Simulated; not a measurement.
## A computed series for Ru: response to strain

Base system: Ru in the hcp (Mg type) structure (space group P6_3/mmc, No. 194; relaxed with 0.1 eV smearing).

```xyz
2
Lattice="2.7219 0.0000 0.0000 -1.3610 2.3572 0.0000 0.0000 0.0000 4.2940" Properties=species:S:1:pos:R:3 pbc="T T T"
Ru     1.3610     0.7857     3.2205
Ru     0.0000     1.5715     1.0735
```

Cartesian axes are those of the cell as printed.

Strains are applied to the cell and any free atomic positions relax.

Level of theory: PBE/PAW, scalar-relativistic without spin-orbit coupling.

Candidates:
(a) uniaxial strain ε_zz = +1.00 %
(b) uniaxial strain ε_zz = −3.00 %
(c) uniaxial strain ε_zz = +0.50 %
(d) uniaxial strain ε_zz = +2.50 %

Notes on the quantities. energy relative to the base: free energy F.

Task: Order them by energy relative to the base, lowest first.

Result: (c) uniaxial strain ε_zz = +0.50 % (+0.7 meV/atom), (a) uniaxial strain ε_zz = +1.00 % (+2.7 meV/atom), (d) uniaxial strain ε_zz = +2.50 % (+16 meV/atom), (b) uniaxial strain ε_zz = −3.00 % (+26 meV/atom)

No phonon test of stability was made. The final runs are not spin-polarised.
